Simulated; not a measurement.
Starting structure for a constructed model of the (0001) surface of hcp Ru, (√3x√3)R30° layer of Se, one a cell, in the other hollow (bottom of the slab: a bare face, its two planes held).

```xyz
19
Lattice="4.0821 2.3568 0.0000 -4.0821 2.3568 0.0000 0.0000 0.0000 29.5000" Properties=species:S:1:pos:R:3 pbc="T T T"
Ru     1.3607     0.7856     8.2370
Ru     0.0000     3.1424     8.2370
Ru    -1.3607     0.7856     8.2370
Ru     0.0000     1.5712    10.3835
Ru     2.7214     1.5712    10.3835
Ru    -2.7214     1.5712    10.3835
Ru     1.3607     0.7856    12.5300
Ru     0.0000     3.1424    12.5300
Ru    -1.3607     0.7856    12.5300
Ru     0.0000     1.5712    14.6766
Ru     2.7214     1.5712    14.6766
Ru    -2.7214     1.5712    14.6766
Ru     1.3607     0.7856    16.8231
Ru     0.0000     3.1424    16.8231
Ru    -1.3607     0.7856    16.8231
Ru     0.0000     1.5712    18.9696
Ru     2.7214     1.5712    18.9696
Ru    -2.7214     1.5712    18.9696
Se    -1.3607     2.3568    21.2630
```

Level of theory: PBE (plane waves to 420 eV, PAW).

Slab: 19 atoms, 13.0 Å thick at the start; k 9x9x1, smearing 0.1 eV, dipole-corrected; 6 atoms held, the rest relaxed; symmetry of the start imposed; no spin, no spin-orbit, no U. Held atoms (counted from 1): 1, 2, 3, 4, 5, 6.

Problem. Which atoms move most when this structure relaxes, how far, and what energy is gained?

Solution. the energy falls by 0.83 eV. In PBE it is, or lies within 0.01 eV a 1x1 cell of, the lowest of the 2 structures of its composition computed so far; larger cells were not tried. Moves over a fifth of the largest (Å, atoms counted from 1):

| atom | Δx | Δy | Δz |
|---|---|---|---|
| Se19 | 0.00 | 0.00 | -0.41 |

Path of the relaxation:

```csv
step,E − E_final (eV),largest force component (eV/Å)
1,0.831,3.151
2,0.192,1.854
3,0.017,0.414
4,0.002,0.051
5,0.000,0.010
```
